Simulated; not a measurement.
We consider SnSe₂ (model structure, started from the anatase type, I4₁/amd, No. 141, 6 atoms in the cell), described by PBEsol (plane waves, PAW).

Numerical settings: plane-wave cutoff 500 eV, 12×12×12 k mesh, Fermi–Dirac smearing 0.05 eV, scalar-relativistic PAW data made under PBE.

Cell (relaxed at this level):

```cif
data_Se4Sn2
_chemical_formula_sum 'Sn2 Se4'
_space_group_name_H-M_alt 'P 1'
_space_group_IT_number 1
_cell_length_a 6.63663
_cell_length_b 6.63663
_cell_length_c 6.63663
_cell_angle_alpha 130.003
_cell_angle_beta 130.003
_cell_angle_gamma 73.402
loop_
_space_group_symop_operation_xyz
  'x, y, z'
loop_
_atom_site_label
_atom_site_type_symbol
_atom_site_fract_x
_atom_site_fract_y
_atom_site_fract_z
_atom_site_occupancy
Sn1 Sn 0.50000 0.50000 0.00000 1
Sn2 Sn 0.25000 0.75000 0.50000 1
Se1 Se 0.26067 0.26067 0.00000 1
Se2 Se 0.01067 0.51067 0.50000 1
Se3 Se 0.48933 0.98933 0.50000 1
Se4 Se 0.73933 0.73933 0.00000 1
```

Give the computed band gap.


- band gap: 0.12 eV (under three smearing widths, so not firm)

Note: the relaxation could raise the start's symmetry but not lower it, so the cell can be a saddle point.

Spin–orbit coupling is not included.

Static lattice: no zero-point or thermal effects.

A model structure was made by putting elements into a prototype or built by hand; it is no filed structure, need not be a known phase, and can be a saddle point held by its symmetry.
